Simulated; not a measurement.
```xyz
32
Lattice="19.5000 0.0000 0.0000 0.0000 18.5000 0.0000 0.0000 0.0000 10.8218" Properties=species:S:1:pos:R:3 pbc="T T T"
In     6.9679     9.2500     3.4704
As     7.2596     9.2500     6.2064
In     8.3365     6.9899     7.0889
As     8.4890     7.2542     9.8308
In     8.3365    11.5101     7.0889
As     8.4890    11.2458     9.8308
In     9.6411     9.2500     0.4395
As     9.6417     9.2500     3.0191
In    10.9787     6.9348     3.4704
As    10.8324     7.1873     6.2064
In    10.9787    11.5652     3.4704
As    10.8324    11.3127     6.2064
In    12.2511     9.2500     7.0890
As    11.9458     9.2500     9.8308
H      6.3144    10.8037     3.0493
H      6.3144     7.6963     3.0493
H      5.8665     9.2500     6.8273
H      7.4818     5.5087     6.8020
H      7.0941     7.0877    10.4142
H      9.0423     5.9629    10.4143
H      7.4818    12.9913     6.8020
H      7.0941    11.4123    10.4142
H      9.0423    12.5371    10.4143
H     12.6514     7.1452     3.0498
H      9.9608     5.5913     3.0490
H     11.5290     5.9809     6.8274
H     12.6514    11.3548     3.0498
H      9.9608    12.9087     3.0490
H     11.5290    12.5191     6.8274
H     13.9613     9.2500     6.8022
H     12.7874     8.1252    10.4142
H     12.7874    10.3748    10.4142
```

Calculation: PBE (plane waves to 420 eV, PAW). Mesh 1×1×4. No spin polarisation. Isolated but for its images some 11 Å away. An idealised model, cut from the bulk lattice. It keeps the symmetry and period of its start, so it need not be a minimum against all distortions. Values not marked SOC lack spin–orbit coupling.

### Question
Tabulate the two highest filled and two lowest empty levels along the axis, from the valence top.

### Answer
```tsv
k (2π/c)	v2 (eV)	v1 (eV)	c1 (eV)	c2 (eV)
0.000	-0.13	0.00	2.82	3.54
0.042	-0.13	-0.01	2.82	3.51
0.083	-0.13	-0.02	2.82	3.47
0.125	-0.12	-0.05	2.82	3.42
0.167	-0.12	-0.09	2.83	3.38
0.208	-0.12	-0.12	2.83	3.34
0.250	-0.11	-0.11	2.84	3.31
0.292	-0.11	-0.11	2.85	3.29
0.333	-0.10	-0.10	2.86	3.27
0.375	-0.10	-0.10	2.88	3.25
0.417	-0.10	-0.10	2.89	3.25
0.458	-0.09	-0.09	2.89	3.24
0.500	-0.09	-0.09	2.90	3.24
```
